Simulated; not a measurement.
Take ZnS in the wurtzite structure (space group P6_3mc, No. 186) as the base.

```
ZnS
1.0
    3.84514     0.00000     0.00000
   -1.92257     3.32999     0.00000
    0.00000     0.00000     6.30573
Zn S
2 2
Direct
  0.66667   0.33333   0.99985
  0.33333   0.66667   0.49985
  0.66667   0.33333   0.62535
  0.33333   0.66667   0.12535
```

Cartesian axes are those of the cell as printed.

Level of theory: PBE (plane waves to 420 eV, PAW, without spin-orbit coupling), earlier PAW set.

One thing is altered: uniaxial strain ε_yy = +3.33 %, all other strain components held at zero, atoms relaxed at fixed cell.

Task: Predict the stress tensor and what it implies for the stiffness.

Result: Stress of the strained cell less that of the base (GPa, compression positive):
```
  -1.49    0.00    0.00
   0.00   -3.62    0.00
   0.00    0.00   -1.17
```

Then −Δσ_ii/ε with ε = 0.0333 gives secant stiffness values (nonlinear terms included at this strain): C22 ≈ 109 GPa, C12 ≈ 45 GPa and C23 ≈ 35 GPa.

As a check, the harmonic strain energy −½ V₀ Δσ:ε is 7.6 meV/atom; the computed energy rise is 7.8 meV/atom.

Whether these cells are dynamically stable was not tested.

The program is an electronic-structure code.
